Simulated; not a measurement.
## ZnS: response to strain

Take ZnS in the zinc blende structure (space group F-43m, No. 216; a = 5.443 Å) as the base. Axes: x, y, z lie along the cube axes.

Strains are applied to the cell and any free atomic positions relax; under biaxial strain the out-of-plane vector relaxes too.

Level of theory: PBE, scalar-relativistic without spin-orbit coupling.

Candidates:
(a) biaxial strain −1.50 %, plane normal [001], relaxed out of plane
(b) biaxial strain +0.50 %, plane normal [001], relaxed out of plane
(c) biaxial strain +1.50 %, plane normal [001], relaxed out of plane
(d) biaxial strain −2.50 %, plane normal [001], relaxed out of plane

Problem. Order them by out-of-plane strain, lowest first.

Solution. (c) biaxial strain +1.50 %, plane normal [001], relaxed out of plane (-1.74 %), (b) biaxial strain +0.50 %, plane normal [001], relaxed out of plane (-0.57 %), (a) biaxial strain −1.50 %, plane normal [001], relaxed out of plane (+1.71 %), (d) biaxial strain −2.50 %, plane normal [001], relaxed out of plane (+2.84 %)

Stability against distortions was not tested.
